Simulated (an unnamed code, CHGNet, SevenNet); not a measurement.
**Lattice parameter c of HgF (I4/mmm, No. 139; cell taken from a computed entry) at several levels of theory**

No measured value is used here.

| level (code) | value (Å) |
|---|---|
| CHGNet 0.3.0 | 10.732 |
| SevenNet-0 | 10.878 |
| SevenNet-l3i5 | 11.057 |
| LDA (unnamed code) | 10.884 |
| PBE-D3(BJ) (unnamed code) | ___ |
| r²SCAN+rVV10 (unnamed code) | ___ |

What belongs in the gaps?


- PBE-D3(BJ) (unnamed code), value (Å): 10.940
- r²SCAN+rVV10 (unnamed code), value (Å): 11.013

Density-functional levels without +SOC have no spin–orbit coupling. CHGNet 0.3.0, SevenNet-0, SevenNet-l3i5, PBE-D3(BJ): the relaxation could not lower the start's symmetry, so the cell can be a saddle point above a distorted one. Cutoffs differ between the levels. The unnamed code's density-functional and Hartree–Fock values are scalar-relativistic unless marked +SOC, with PAW data made under PBE.

Machine-learned potentials (CHGNet 0.3.0, SevenNet-0, SevenNet-l3i5) are trained on DFT data: a solid inside that data is no test of them.
